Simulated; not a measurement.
Migration barriers of vacancies in metallic hosts: PBE bands (plane waves to 420 eV, PAW, climbing-image NEB) beside r2SCAN single points (500 eV) at the PBE geometries. Forward barriers of single hops from the lowest site run, static nuclei, no finite-size correction. The rows are a random draw from the bands that converged and passed our checks of state and shape. Saddle orders were checked for a part of the study's bands only and are not shown. Vacancies start on their lattice site; split forms were not set up. Spin-orbit coupling is left out.

```tsv
Defect	Route	Hop (Å), direction in the unit cell	End over start, densest mesh run (eV)	Cell and PBE mesh	r2SCAN k-points	PBE (eV)	r2SCAN (eV)
Ta vacancy in bcc Ta, charge 0	a nearby Ta jumps into the vacancy	2.64 along (-0.46, 0.46, -0.46)	0.00	36 sites, 2×2×3 shifted	same mesh	0.82	0.92
V vacancy in bcc V, charge 0	a nearby V jumps into the vacancy	2.37 along (-0.45, -0.45, 0.46)	0.00	36 sites, 2×2×3 shifted	same mesh	0.48	0.53
Li vacancy in bcc Li, charge 0	a nearby Li jumps into the vacancy	2.60 along (-0.44, -0.44, -0.44)	0.00	54 sites, 3×3×3 shifted	same mesh	0.06	(withheld)
Mo vacancy in bcc Mo, charge 0	a nearby Mo jumps into the vacancy	2.70 along (-0.49, -0.49, 0.49)	0.00	36 sites, 2×2×3 shifted	same mesh	1.20	1.27
Be vacancy in hcp Be, charge 0	a nearby Be jumps into the vacancy	2.16 along (0.65, 0.32, 0.49)	0.00	36 sites, 5×5×4 shifted along c	same mesh	0.86	0.96
Ru vacancy in hcp Ru, charge 0	a nearby Ru jumps into the vacancy	2.61 along (0.64, 0.32, 0.50)	0.00	36 sites, 2×2×2 shifted along c	same mesh	2.36	(withheld)
Li vacancy in bcc Li, charge 0	a nearby Li jumps into the vacancy	3.67 along (-1.07, 0.00, 0.00)	0.00	54 sites, 3×3×3 shifted	same mesh	0.18	0.15
Al vacancy in fcc Al, charge 0	a nearby Al jumps into the vacancy	2.78 along (0.00, 0.49, -0.49)	0.00	32 sites, 4×4×4 shifted	same mesh	0.59	0.71
```

Question: What belongs in the gaps?

Answer: 
- Li vacancy in bcc Li, charge 0, r2SCAN (eV): 0.05
- Ru vacancy in hcp Ru, charge 0, r2SCAN (eV): 2.38
